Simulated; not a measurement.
Bader charge (e) of the atoms of the slab's upper half, from the top down, for a constructed model of the (111) surface of fcc Ir, a layer of Ru in place of the third plane (bottom of the slab: a bare face, its two planes held).

Level of theory: PBE (plane waves to 420 eV, PAW).

Slab: 6 atoms, 11.2 Å thick at the start with caps and adatoms (thin: gaps and levels are the slab's own); k 16x16x1, smearing 0.1 eV, dipole-corrected; 2 atoms held, the rest relaxed; held to the start's symmetry, so lower structures may exist; no spin, no spin-orbit, no U. In PBE it lies 0.12 eV a 1x1 cell over the lowest computed structure of the same composition (a layer of Ru in place of the second plane).

Question: The atoms and their depths (Å) are Ir6 0.00, Ir5 2.21, Ru4 4.39. Give the Bader charge (e) of each.

Answer: Ir6 -0.07, Ir5 -0.03, Ru4 0.20.
